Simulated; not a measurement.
# Y₃Si₅ (space group P-62m, No. 189; a hypothetical phase, not in the database extracts checked)

```
Y3Si5
1.0
    6.50181     0.00000     0.00000
   -3.25091     5.63074     0.00000
    0.00000     0.00000     4.15079
Y Si
3 5
Direct
  0.00000   0.64562   0.00000
  0.64562   0.00000   0.00000
  0.35438   0.35438   0.00000
  0.66667   0.33333   0.50000
  0.33333   0.66667   0.50000
  0.00000   0.26364   0.50000
  0.26364   0.00000   0.50000
  0.73636   0.73636   0.50000
```

Method: PBEsol (PAW; 420 eV plane waves; without spin-orbit coupling). k-mesh 8×8×11 (Γ-centred); smearing 0.05 eV (Fermi–Dirac).

| Quantity | Value |
|---|---|
| Volume per atom | 19.00 Å³ |
| Density | 4.45 g/cm³ |
| Band gap | zero |
| Total energy | -1812.360 eV/atom (σ→0; compares only within this code and set-up) |

Whether these cells are dynamically stable was not tested. All final runs are without spin polarisation. An odd electron count without spin: Y3Si5.
